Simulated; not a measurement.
What one layer a cell, next layer not shifted, start P-3m1 does to AgI

Start from AgI (space group P6_3mc, No. 186; a = 4.4352 Å, c = 14.6108 Å; layered, stacked along the Cartesian z axis, each layer being I–Ag–Ag–I; this is not the common wurtzite form of AgI, which has the same space group).

One thing is altered: the layers are restacked (one layer a cell, next layer not shifted, start P-3m1; a/√3 is a third of the long diagonal of a hexagonal layer's cell, and shifts in brackets are in units of the in-plane vectors) and relaxed.

Method: PBE-D3(BJ), PAW, 420 eV (no SOC). k-mesh 9×9×5 (Γ-centred); smearing 0.05 eV (Fermi–Dirac), for the changed cell.

The volume per atom grows by 0.194 Å³, from 31.11 Å³ to 31.31 Å³ and the density falls by 0.04 g/cm³ (6.27 g/cm³ → 6.23 g/cm³). The shortest interatomic distance grows by 0.003 Å, from 2.876 Å to 2.879 Å and the energy grows by 2 meV/atom. The band gap is nearly the same (1.45 eV against 1.44 eV) and the gap character (in this cell's own zone, which can be folded) stays direct at Γ.

Spin-orbit coupling, missing from the scalar runs, can matter with I. Stability against distortions was not tested. k-point labels follow each cell's own Brillouin zone.
